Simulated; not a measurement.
A periodic cell of Mg (hcp) whose third vector is tilted, so that it holds one planar fault; atoms relaxed along the normal.

```
CELL_PARAMETERS angstrom
      5.53621     0.00000     0.00000
      0.00000     6.09907     0.00000
      0.00000     1.24082    16.33343
ATOMIC_POSITIONS crystal
  Mg 0.00000 0.45544 0.94597
  Mg 0.33333 0.62633 0.05403
  Mg 0.50000 0.12633 0.05403
  Mg 0.83333 0.95544 0.94597
  Mg 0.00000 0.24874 0.12737
  Mg 0.33333 0.86828 0.21477
  Mg 0.50000 0.36828 0.21477
  Mg 0.83333 0.74874 0.12737
  Mg 0.00000 0.48958 0.29352
  Mg 0.33333 0.10981 0.37755
  Mg 0.50000 0.60981 0.37755
  Mg 0.83333 0.98958 0.29352
  Mg 0.00000 0.73071 0.45827
  Mg 0.33333 0.35106 0.54173
  Mg 0.50000 0.85106 0.54173
  Mg 0.83333 0.23071 0.45827
  Mg 0.00000 0.97196 0.62245
  Mg 0.33333 0.59219 0.70648
  Mg 0.50000 0.09219 0.70648
  Mg 0.83333 0.47196 0.62245
  Mg 0.00000 0.21349 0.78523
  Mg 0.33333 0.83303 0.87263
  Mg 0.50000 0.33303 0.87263
  Mg 0.83333 0.71349 0.78523
```

k-points: Γ-centred 7×7×3 mesh; occupations: Fermi-Dirac, 0.10 eV; spin polarisation not allowed. Scalar-relativistic, no spin-orbit coupling.

By how much is the crystal slipped, and what fault energy does PBE give against the unslipped cell?

On the pyramidal II {11-22} plane the upper crystal moved by 10/18 of 1/3<11-23>, a shift of (0.00, 3.39) Å; the fault energy is 295 mJ/m² at the held height of the stack.
